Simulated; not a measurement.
# Worked example: self-consistent single point of InAs (F-43m, 2 atoms in the cell) in the unnamed code

Computed with PBE, PAW files (plane waves; the unnamed code).

Input as run:

Unnamed-code input:
```yaml
crystal:
  lattice:
    - [0.00000000, 3.03000000, 3.03000000]
    - [3.03000000, 0.00000000, 3.03000000]
    - [3.03000000, 3.03000000, 0.00000000]
  atoms:
    - { symbol: In, position_ang: [0.00000000, 0.00000000, 0.00000000] }
    - { symbol: As, position_ang: [1.51500000, 1.51500000, 1.51500000] }
kpoints:
  mp_grid:
    grid: [9, 9, 9]
hamiltonian:
  xc: pbe
  pseudopotentials:
    paw: { folder: ./paw }
    kind: paw
scf:
  occupations:
    method: fermi_dirac
    width: 0.0037 Ry
output:
  forces: true
  eigenvalues: true
  stress: true
```

Output (repeated stretches shortened):

```
WARN basis.ecutwfc = 420 eV, the default
Pseudopotentials: kind: paw
Pseudopotential: In, paw, valence charge 13
Pseudopotential: As, paw, valence charge 15
Crystal: 2 atoms, lattice volume = 55.636 Å³
Basis set: ecut = 420 eV, 1067 PW (Γ), exchange–correlation on 60×60×60 points (8 copies of the dense FFT grid, shifted against one another)
Bands: 18, of which v1, the nominal top of the filled ones, is band 14 counted from 1 (13 counted from 0)
Symmetry: 24 space group operations
Space group: F-43m (ITA 216), of the structure as read, at distance tolerance 3.8e-5 Å
k-points: 35 of 729 (time reversal used)
Initial density: superposition of atomic densities (chi_scale 0.1, normalization cell, long waves kept (reshape's long-wave potential 0.00 eV rms))
Initial wavefunctions: pseudopotential atomic-orbital guess
Eigensolver: davidson
Functional: x = pbe(κ = 0.804, μ = 0.2195149727645171), c = pbe(β = 0.06672455060314922)
SCF iter   1: F=—  HF=-10454.572213 eV  |F-HF|=—  |Δ(HF+E_count)|=         —  Δρ=2.93e-2  dr2=3.89e-1  ethr=3.10e-3  ⟨swp⟩=6.0  Hψ=3120  notcnv=0
all-band conjugate gradients solve this SCF's bands
preconditioner: auto → none
SCF iter   2: F=—  HF=-10454.513681 eV  |F-HF|=—  |Δ(HF+E_count)|=   5.85e-2  Δρ=1.35e-2  dr2=7.24e-2  ethr=1.39e-3  ⟨swp⟩=2.0  Hψ=1049  notcnv=0
SCF iter   3: F=—  HF=-10454.508820 eV  |F-HF|=—  |Δ(HF+E_count)|=   4.86e-3  Δρ=2.15e-3  dr2=5.65e-3  ethr=2.58e-4  ⟨swp⟩=3.0  Hψ=1190  notcnv=0
SCF iter   4: F=—  HF=-10454.506785 eV  |F-HF|=—  |Δ(HF+E_count)|=   2.03e-3  Δρ=7.01e-4  dr2=1.39e-4  ethr=2.02e-5  ⟨swp⟩=2.0  Hψ=1259  notcnv=0
SCF iter   5: F=—  HF=-10454.506829 eV  |F-HF|=—  |Δ(HF+E_count)|=   4.40e-5  Δρ=2.28e-4  dr2=1.09e-5  ethr=4.98e-7  ⟨swp⟩=2.7  Hψ=1059  notcnv=0
SCF iter   6: F=—  HF=-10454.506847 eV  |F-HF|=—  |Δ(HF+E_count)|=   1.78e-5  Δρ=4.39e-5  dr2=1.06e-6  ethr=3.88e-8  ⟨swp⟩=2.8  Hψ=1094  notcnv=0
SCF iter   7: F=-10454.506847 eV  HF=-10454.506847 eV  |F-HF|=3.16e-8  |Δ(HF+E_count)|=   6.14e-7  Δρ=6.96e-6  dr2=2.01e-8  ethr=3.57e-10  ⟨swp⟩=3.0  Hψ=2627  notcnv=0
SCF 1 converged in 7 iterations: F = -10454.506847 eV  dr2 = 2.01e-8
SCF converged after 7 iterations
Free energy (F): -10454.506847 eV
Harris-Foulkes:  -10454.506847 eV  (|F-HF|=3.16e-8)
Internal energy: -10454.506386 eV  (E = F + TS)
E sigma→0 (E₀):  -10454.506616 eV
Entropy (-TS):   -0.000461 eV (-0.230 meV/atom)
Fermi energy:    7.652386 eV
--- Per-component energies (eV) ---
  E_band       = -318.559331
  E_kinetic    = 316.983994
  E_local      = -3485.840102  (includes V_loc(G=0)·N_el)
  E_nonlocal   = -66.173238
  E_hartree    = 1735.016385
  E_xc         = -213.378825
  E_vxc        = -163.217250  (∫ρ·V_xc dr)
  E_paw        = -6223.326424  (= ΣΔE_a)
  E_vpaw       = -390.343610  (= ΣTr[D̂ρ^β])
  E_aug_tail   = 0.000155  (compensation charges beyond the density's cutoff)
  E_ewald      = -2517.788331
  E_smearing   = -0.000461  (= −TS)
  E_closure    = -0.000000  (closes the sum)
  Σ components = -10454.506847   (vs F -10454.506847, Δ=0.00e0)
--- Forces (eV/Å), atoms counted from 1 ---
  atom   1  In     0.00000000     0.00000000     0.00000000
  atom   2  As    -0.00000000    -0.00000000    -0.00000000
  max |Σ_I F_I| component: 1.94e-16 eV/Å
--- Stress (GPa, compression-positive) ---
        3.501299      -0.000000       0.000000
        0.000000       3.501299       0.000000
       -0.000000       0.000000       3.501299
  P = ⅓ Tr σ = 3.5013 GPa (35.013 kbar)
  The stress holds the Pulay correction. Without it, at fixed plane waves, as pw.x and ABINIT print it: P = 3.4759 GPa
--- Band table (eV; the first three rows and the last of 35) ---
  k-point 0: bands = ["-27.3787", "-27.3787", "-27.3787", "-27.3712", "-27.3712", "-6.7801", "-6.7801", "-6.7801", "-6.6571", "-6.6571", "-4.2306", "7.3603", "7.5912", "7.5912", "7.5912", "11.5066", "11.5066", "11.5066"]
  k-point 1: bands = ["-27.3787", "-27.3786", "-27.3786", "-27.3712", "-27.3712", "-6.7958", "-6.7755", "-6.7755", "-6.6573", "-6.6573", "-4.1040", "5.9091", "7.4377", "7.4377", "8.5939", "11.6000", "11.7327", "11.7327"]
  k-point 2: bands = ["-27.3787", "-27.3786", "-27.3786", "-27.3711", "-27.3711", "-6.8336", "-6.7648", "-6.7648", "-6.6566", "-6.6566", "-3.7501", "4.2919", "7.1111", "7.1111", "8.8508", "12.1424", "12.1424", "12.4216"]
  k-point 34: bands = ["-27.3787", "-27.3786", "-27.3782", "-27.3711", "-27.3709", "-6.9346", "-6.7312", "-6.7092", "-6.6722", "-6.6488", "-2.2551", "1.9737", "4.5422", "5.0544", "11.5183", "11.6739", "12.6362", "14.2805"]
```

The run converged in 7 iterations.

The starting cell has typed, rounded lattice constants, without a prior relaxation at this level. With a pressure of about 4 GPa the cell is away from its equilibrium volume at this level. The unnamed code's pressure includes its estimate of the finite-basis (Pulay) stress. The run gives no clean gap (levels at the Fermi energy touch, overlap or are partly filled at this smearing), which alone does not show that the compound is a metal.
